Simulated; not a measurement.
**Pressure series in V2AsC**

The reference is V2AsC (space group P6_3/mmc, No. 194; a cell from a computed database, its experimental status unchecked).

```cif
data_C2As2V4
_chemical_formula_sum 'V4 As2 C2'
_space_group_name_H-M_alt 'P 1'
_space_group_IT_number 1
_cell_length_a 3.06958
_cell_length_b 3.06958
_cell_length_c 11.29657
_cell_angle_alpha 90.000
_cell_angle_beta 90.000
_cell_angle_gamma 120.000
loop_
_space_group_symop_operation_xyz
  'x, y, z'
loop_
_atom_site_label
_atom_site_type_symbol
_atom_site_fract_x
_atom_site_fract_y
_atom_site_fract_z
_atom_site_occupancy
V1 V 0.66667 0.33333 0.59136 1
V2 V 0.33333 0.66667 0.40864 1
V3 V 0.33333 0.66667 0.09136 1
V4 V 0.66667 0.33333 0.90864 1
As1 As 0.66667 0.33333 0.25000 1
As2 As 0.33333 0.66667 0.75000 1
C1 C 0.00000 0.00000 0.50000 1
C2 C 0.00000 0.00000 0.00000 1
```

Cell and atoms are relaxed at each pressure.

Computed with PBEsol, spin-orbit coupling left out.

Notes on the quantities. enthalpy: H = E + PV relative to the base's energy.

```tsv
variant	shortest interatomic distance	enthalpy
base	3.875 bohr	–
pressure −2 GPa	3.885 bohr	-0.14 eV/atom
pressure −1 GPa	3.880 bohr	-0.07 eV/atom
pressure 0.3 GPa	3.874 bohr	+0.02 eV/atom
pressure 0.7 GPa	3.872 bohr	+0.05 eV/atom
pressure 1.5 GPa	3.868 bohr	+0.11 eV/atom
pressure 3 GPa	3.861 bohr	+0.21 eV/atom
pressure 5 GPa	3.852 bohr	+0.36 eV/atom
pressure 7.5 GPa	3.841 bohr	+0.53 eV/atom
pressure 10 GPa	3.831 bohr	+0.70 eV/atom
```

Load acts through the strain it causes; cell and atoms are relaxed under it. No phonon test of stability was made. Competing high-pressure phases were not computed. Seeded moments were not kept for the base. All final runs are without spin polarisation.
